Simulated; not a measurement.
Step 1 of the relaxation of Ag vacancy + Pd on the Ag site in fcc Ag, charge 0: positions (Å) and forces (eV/Å). Method: PBE, PAW (plane waves to 420 eV). 6×6×6 shifted k-points, no spin polarisation. The relaxation began from host sites. No random moves were made, so the site's symmetry is held.

```
31
Lattice="8.2969 0.0000 0.0000 0.0000 8.2969 0.0000 0.0000 0.0000 8.2969" Properties=species:S:1:pos:R:3:forces:R:3 pbc="T T T"
Pd     0.0000     2.0742     2.0742    0.0000    0.0031    0.0031
Ag     2.0742     0.0000     2.0742   -0.2081    0.0972   -0.1095
Ag     2.0742     2.0742     0.0000   -0.2081   -0.1095    0.0972
Ag     0.0000     0.0000     4.1484    0.0000    0.0922   -0.0911
Ag     0.0000     2.0742     6.2226    0.0000   -0.1024    0.1017
Ag     2.0742     0.0000     6.2226   -0.1070    0.0067    0.1004
Ag     2.0742     2.0742     4.1484   -0.1019   -0.0062   -0.0894
Ag     0.0000     4.1484     0.0000    0.0000   -0.0911    0.0922
Ag     0.0000     6.2226     2.0742    0.0000    0.1017   -0.1024
Ag     2.0742     4.1484     2.0742   -0.1019   -0.0894   -0.0062
Ag     2.0742     6.2226     0.0000   -0.1070    0.1004    0.0067
Ag     0.0000     4.1484     4.1484    0.0000   -0.1139   -0.1139
Ag     0.0000     6.2226     6.2226    0.0000    0.0862    0.0862
Ag     2.0742     4.1484     6.2226   -0.0145   -0.0022    0.0110
Ag     2.0742     6.2226     4.1484   -0.0145    0.0110   -0.0022
Ag     4.1484     0.0000     0.0000    0.0000    0.0059    0.0059
Ag     4.1484     2.0742     2.0742    0.0000   -0.0068   -0.0068
Ag     6.2226     0.0000     2.0742    0.2081    0.0972   -0.1095
Ag     6.2226     2.0742     0.0000    0.2081   -0.1095    0.0972
Ag     4.1484     0.0000     4.1484    0.0000    0.0081   -0.0064
Ag     4.1484     2.0742     6.2226    0.0000   -0.0053    0.0087
Ag     6.2226     0.0000     6.2226    0.1070    0.0067    0.1004
Ag     6.2226     2.0742     4.1484    0.1019   -0.0062   -0.0894
Ag     4.1484     4.1484     0.0000    0.0000   -0.0064    0.0081
Ag     4.1484     6.2226     2.0742    0.0000    0.0087   -0.0053
Ag     6.2226     4.1484     2.0742    0.1019   -0.0894   -0.0062
Ag     6.2226     6.2226     0.0000    0.1070    0.1004    0.0067
Ag     4.1484     4.1484     4.1484    0.0000   -0.0041   -0.0041
Ag     4.1484     6.2226     6.2226    0.0000    0.0083    0.0083
Ag     6.2226     4.1484     6.2226    0.0145   -0.0022    0.0110
Ag     6.2226     6.2226     4.1484    0.0145    0.0110   -0.0022
```

The cell's energy here lies 0.061 eV above the relaxed end, reached after 4 steps.
